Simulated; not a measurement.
Results of PBE (plane waves, PAW) for antifluorite Na2O.

Numerical settings: plane-wave cutoff 520 eV, 10×10×10 k mesh, Fermi–Dirac smearing 0.01 eV, scalar-relativistic PAW data made under PBE.

The direct gap at Γ against volume; x = 100 ln(V/14.562 Å³). One gap is withheld.

```json
[
 {"V (Å³/atom)": "13.689", "x": "-6.18", "gap (eV)": "2.141"},
 {"V (Å³/atom)": "13.980", "x": "-4.08", "gap (eV)": "2.056"},
 {"V (Å³/atom)": "14.271", "x": "-2.02", "gap (eV)": "1.976"},
 {"V (Å³/atom)": "14.562", "x": "0.00", "gap (eV)": "1.899"},
 {"V (Å³/atom)": "14.854", "x": "1.99", "gap (eV)": "1.826"},
 {"V (Å³/atom)": "15.145", "x": "3.93", "gap (eV)": "1.755"},
 {"V (Å³/atom)": "15.436", "x": "5.83", "gap (eV)": "?"}
]
```

Q: Fit a straight line to the rows shown, give the volume deformation potential and predict the withheld gap.

A: Means of the 6 rows: x̄ = -1.060, ȳ = 1.9422 eV. Σ(x − x̄)(y − ȳ) = -2.7283 and Σ(x − x̄)² = 71.583, so the slope is -0.0381 eV per unit of x, and dE_g/d ln V = -3.8 eV. At x = 5.83: 1.9422 + (-0.0381) × (5.83 − (-1.060)) = 1.680 eV. The run gives 1.688 eV, 0.008 eV above the line, as the curve bends the same way over all rows.

The program is a quantum-chemistry and plane-wave code.
